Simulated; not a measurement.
Start from ZrC in the rock salt structure (space group Fm-3m, No. 225; a = 4.7088 Å; relaxed with 0.1 eV smearing). Axes: x, y, z lie along the cube axes.

The values are results of Kohn–Sham DFT with the PBE functional, run with PAW and 420 eV plane waves, no spin-orbit coupling, not measurements.

Before the change:

The volume per atom is 13.05 Å³.

Modification: biaxial strain +0.42 %, plane normal [111], relaxed out of plane (Cartesian); in-plane vectors clamped, the third vector and the atoms free.

### Question
What happens to the in-plane stress?

### Answer
The mean in-plane stress (compression positive) amounts to -2.0 GPa.

### Question
How does this affect the energy relative to the base?

### Answer
The energy increases by 0.7 meV/atom.

### Question
What does the calculation give for the volume per atom after the change?

### Answer
The volume per atom increases by 0.08 Å³, from 13.05 Å³ to 13.13 Å³.

No phonon test of stability was made. The final runs are not spin-polarised.
